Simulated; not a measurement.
Take Mg$_{2}$Si (space group Fm-3m, No. 225; a = 6.338 Å) as the base. Axes: x, y, z lie along the cube axes.

Calculations: Kohn–Sham DFT with the r2SCAN functional, run with PAW and 500 eV plane waves, spin-orbit coupling left out.

Now apply this change: uniaxial strain ε_xx = +2.38 %, all other strain components held at zero, atoms relaxed at fixed cell.

Task: Predict the stress tensor and what it implies for the stiffness.

Result: Stress of the strained cell less that of the base (GPa, compression positive):
```
  -2.91    0.00    0.00
   0.00   -0.50    0.00
   0.00    0.00   -0.50
```

Then −Δσ_ii/ε with ε = 0.0238 gives secant stiffness values (nonlinear terms included at this strain): C11 ≈ 122 GPa, C12 ≈ 21 GPa and C13 ≈ 21 GPa.

As a check, the harmonic strain energy −½ V₀ Δσ:ε is 4.6 meV/atom; the computed energy rise is 4.6 meV/atom.

No phonon test of stability was made.
